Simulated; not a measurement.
A self-consistent single point of SiRu (P2_13, 8 atoms in the cell) with the unnamed code.

Level of theory: PBE (plane waves, PAW; the unnamed code).

```xyz
8
Lattice="4.7486 0.0000 0.0000 0.0000 4.7486 0.0000 0.0000 0.0000 4.7486" Properties=species:S:1:pos:R:3 pbc="T T T"
Si     0.7713     1.6030     3.1456
Si     1.6030     3.1456     0.7713
Si     3.1456     0.7713     1.6030
Si     3.9774     3.9774     3.9774
Ru     4.1341     2.9888     1.7598
Ru     2.9888     1.7598     4.1341
Ru     1.7598     4.1341     2.9888
Ru     0.6145     0.6145     0.6145
```

Reference input (self-consistent single point, DFT, PBE, plane waves, default PAW files): basis.ecutwfc = 420 eV; kpoints.mp_grid.grid = 7 7 7; hamiltonian.xc = pbe; hamiltonian.pseudopotentials = {kind: paw} (the program's default PAW files); scf.occupations.method = fermi_dirac; scf.occupations.width = 0.05 eV. This run's input differs from it in these lines:

Unnamed-code input:
```diff
@@ -16,3 +16,3 @@
 basis:
-  ecutwfc: 420.0
+  ecutwfc: 335.0
 kpoints:
```

Output, abridged:

```
SCF iter   1: F=—  HF=-26062.936924 eV  |F-HF|=—  |Δ(HF+E_count)|=         —  Δρ=1.05e-2  dr2=4.85e-2  ethr=1.77e-3  ⟨swp⟩=6.1  Hψ=4299  notcnv=0  defer=3
all-band conjugate gradients solve this SCF's bands
preconditioner: auto → Resta (q_TF=auto, 2.599 Å⁻¹)
SCF iter   2: F=—  HF=-26062.929674 eV  |F-HF|=—  |Δ(HF+E_count)|=   7.25e-3  Δρ=5.21e-3  dr2=1.16e-2  ethr=6.06e-5  ⟨swp⟩=1.0  Hψ=1345  notcnv=0  defer=19
SCF iter   3: F=—  HF=-26062.928353 eV  |F-HF|=—  |Δ(HF+E_count)|=   1.32e-3  Δρ=6.43e-4  dr2=2.53e-4  ethr=1.45e-5  ⟨swp⟩=2.6  Hψ=1977  notcnv=0  defer=19
SCF iter   4: F=—  HF=-26062.928357 eV  |F-HF|=—  |Δ(HF+E_count)|=   3.99e-6  Δρ=1.14e-4  dr2=1.57e-5  ethr=3.16e-7  ⟨swp⟩=2.9  Hψ=2339  notcnv=0  defer=19
SCF iter   5: F=—  HF=-26062.928176 eV  |F-HF|=—  |Δ(HF+E_count)|=   1.81e-4  Δρ=3.06e-5  dr2=6.89e-7  ethr=1.96e-8  ⟨swp⟩=2.0  Hψ=1741  notcnv=0  defer=19
SCF iter   6: F=-26062.928176 eV  HF=-26062.928176 eV  |F-HF|=1.06e-8  |Δ(HF+E_count)|=   7.67e-8  Δρ=7.55e-6  dr2=4.53e-8  ethr=1.25e-10  ⟨swp⟩=8.8  Hψ=4621  notcnv=0
SCF 1 converged in 6 iterations: F = -26062.928176 eV  dr2 = 4.53e-8
Free energy (F): -26062.928176 eV
Internal energy: -26062.917819 eV  (E = F + TS)
E sigma→0 (E₀):  -26062.922997 eV
Entropy (-TS):   -0.010357 eV (-1.295 meV/atom)
Fermi energy:    17.665453 eV
--- Forces (eV/Å), atoms counted from 1 ---
  atom   1  Si     0.00832991    -0.00832991     0.00832991
  atom   2  Si    -0.00832991     0.00832991     0.00832991
  atom   3  Si     0.00832991     0.00832991    -0.00832991
  atom   4  Si    -0.00832991    -0.00832991    -0.00832991
  atom   5  Ru     0.03186818    -0.03186818     0.03186818
  atom   6  Ru    -0.03186818     0.03186818     0.03186818
  atom   7  Ru     0.03186818     0.03186818    -0.03186818
  atom   8  Ru    -0.03186818    -0.03186818    -0.03186818
--- Stress (GPa, compression-positive) ---
       -1.908483       0.000000      -0.000000
        0.000000      -1.908483       0.000000
       -0.000000       0.000000      -1.908483
  P = ⅓ Tr σ = -1.9085 GPa (-19.085 kbar)
  The stress holds the Pulay correction. Without it, at fixed plane waves, as pw.x and ABINIT print it: P = -4.2597 GPa
```

The run converged in 6 iterations. Against the reference run the free energy goes up by 16.1 meV/atom, the pressure moves little (-1.97 to -1.91 GPa), the largest force goes from 0.067 to 0.055 eV/Å and the gap on the mesh moves little (0.269 to 0.268 eV).

The starting cell comes from a database of computed structures (which also holds hypothetical and non-ambient phases and stackings), without a prior relaxation at this level. Its lattice was rescaled by a random factor within 2.5 % of one. Spin polarisation is off. The unnamed code's pressure includes its estimate of the finite-basis (Pulay) stress. Without the estimate this run gives -4.26 GPa. The cutoff lies below the one recommended for these files.
